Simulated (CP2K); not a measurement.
Worked example: self-consistent single point of Cs (Im-3m, 1 atom in the cell) in CP2K.

Computed with CP2K 2026.2 with PBEsol, GPW, DZVP-MOLOPT-SR-GTH basis, GTH-PBE potentials (GTH_POTENTIALS).

```
Cs
1.0
    5.25634     0.00000     0.00000
   -1.75211     4.95573     0.00000
   -1.75211    -2.47786     4.29178
Cs
1
Cartesian
  0.00000   0.00000   0.00000
```

Reference input (self-consistent single point, DFT PBEsol, GPW, DZVP-MOLOPT-SR-GTH basis, GTH-PBE potentials (GTH_POTENTIALS)): CUTOFF = 500 Ry; REL_CUTOFF = 50 Ry; SMEAR/METHOD = GAUSSIAN; SIGMA = 0.1 eV; KPOINTS/SCHEME = MACDONALD 4 4 4 0.125 0.125 0.125; XC_FUNCTIONAL = PBE:PBESOL; Cs/BASIS_SET = DZVP-MOLOPT-SR-GTH; Cs/POTENTIAL = GTH-PBE-q9; METHOD = GPW; EPS_DEFAULT = 1e-10; NGRIDS = 5; SCF_GUESS = ATOMIC. This run's input differs from it in these lines:

```diff
@@ -34,4 +34,4 @@
       &SMEAR ON
-        METHOD GAUSSIAN
-        SIGMA [eV] 0.1
+        METHOD METHFESSEL_PAXTON
+        SIGMA [eV] 0.01
       &END SMEAR
@@ -39,3 +39,3 @@
     &KPOINTS
-      SCHEME MACDONALD 4 4 4 0.125 0.125 0.125
+      SCHEME MONKHORST-PACK 7 7 7
     &END KPOINTS
```

Log, with long lists cut:

```
 SCF WAVEFUNCTION OPTIMIZATION

  Step     Update method      Time    Convergence         Total energy    Change
     1 NoMix/Diag. 0.30E+00      -     0.44397435       -20.1151847485 -2.01E+01
     2 Broy./Diag. 0.30E+00      -     0.00445104       -20.1238935909 -8.71E-03
     3 Broy./Diag. 0.30E+00      -     0.01192245       -20.0926473355  3.12E-02
     4 Broy./Diag. 0.30E+00      -     0.00051284       -20.0850326887  7.61E-03
     5 Broy./Diag. 0.30E+00      -     0.00011137       -20.0860939447 -1.06E-03
     6 Broy./Diag. 0.30E+00      -     0.00002056       -20.0862600149 -1.66E-04
     7 Broy./Diag. 0.30E+00      -     0.00001229       -20.0862932697 -3.33E-05
     8 Broy./Diag. 0.30E+00      -     0.00000013       -20.0862913184  1.95E-06
     9 Broy./Diag. 0.30E+00      -     0.00000013       -20.0862882362  3.08E-06
    10 Broy./Diag. 0.30E+00      -     9.4667E-09       -20.0862882666 -3.03E-08
  *** SCF run converged in    10 steps ***

  Overlap energy of the core charge distribution:               0.00000000000000
  Self energy of the core charge distribution:                -42.31421876608173
  Core Hamiltonian energy:                                      8.15616955142779
  Hartree energy:                                              17.16246332795028
  Exchange-correlation energy:                                 -3.09069742441696
  Smearing free energy correction:                             -0.00000495544960
  Fermi energy:                                                 0.06686155592995

  Total energy:                                               -20.08628826657021

 ENERGY| Total FORCE_EVAL ( QS ) energy [hartree]            -20.086288305820233

 FORCES| Atomic forces [hartree/bohr]
   [... lines left out ...]

 STRESS| Analytical stress tensor [bar]
 STRESS|                        x                   y                   z
 STRESS|      x        5.13222999077E+02  -1.64127377618E-02  -6.10491324645E-02
 STRESS|      y       -1.64127377618E-02   5.13158405406E+02  -6.73806181397E-02
 STRESS|      z       -6.10491324645E-02  -6.73806181397E-02   5.13047636214E+02
 STRESS| 1/3 Trace                                             5.13143013566E+02
```

The run converged in 10 iterations. Against the reference run the free energy drops by 43.2 meV/atom and the pressure falls by more than half (0.13 to 0.05 GPa), which is not negligible for a metal as soft as Cs. The k-mesh and the smearing change together here, so these shifts can't be put down to the smearing alone.

The starting cell has typed, rounded lattice constants, without a prior relaxation at this level. Its lattice was rescaled by up to half a per cent. Values carry the incompleteness of an atom-centred basis. The potentials were made for another functional than the one used.
